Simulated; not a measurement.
Consider KTaO3 in the cubic perovskite structure (space group Pm-3m, No. 221; a = 4.024 Å). Axes: x, y, z lie along the cube axes.

Structures relaxed with the program, PBE, PAW, cutoff 420 eV, no spin-orbit coupling.

Base:

Simulated powder pattern, Co Kα, λ = 1.79026 Å (kinematic, ideal powder, no thermal factors, no anomalous dispersion; the 8 strongest lines at most, above 2 %, up to 2θ = 90°):

```json
[
 {"2θ (°)": "25.70", "I/Imax (%)": "70", "hkl": "(100)"},
 {"2θ (°)": "36.67", "I/Imax (%)": "100", "hkl": "(110)"},
 {"2θ (°)": "52.83", "I/Imax (%)": "31", "hkl": "(200)"},
 {"2θ (°)": "59.65", "I/Imax (%)": "31", "hkl": "(210)"},
 {"2θ (°)": "66.03", "I/Imax (%)": "39", "hkl": "(211)"},
 {"2θ (°)": "77.97", "I/Imax (%)": "19", "hkl": "(220)"},
 {"2θ (°)": "83.72", "I/Imax (%)": "16", "hkl": "(221)"},
 {"2θ (°)": "89.40", "I/Imax (%)": "19", "hkl": "(310)"}
]
```

After one change:

Simulated powder pattern, Co Kα, λ = 1.79026 Å (kinematic, ideal powder, no thermal factors, no anomalous dispersion; the 8 strongest lines at most, above 2 %, up to 2θ = 90°):

| 2θ (°) | I/Imax (%) |
|---|---|
| 25.70 | 100 |
| 36.42 | 24 |
| 36.67 | 95 |
| 36.92 | 23 |
| 52.83 | 44 |
| 59.65 | 30 |
| 65.70 | 19 |
| 77.97 | 18 |

What was done to the base?
A) tensor shear ε_xy = +1.67 %
B) tensor shear ε_xy = +0.33 %
C) tensor shear ε_xy = +1.00 %
D) tensor shear ε_xy = +0.67 %

D, tensor shear ε_xy = +0.67 %. Its volume per atom is 13.03 Å³ against 13.04 Å³, and its space group is Cmmm (No. 65).

The cells carry an imposed strain or load. Stability against distortions was not tested.
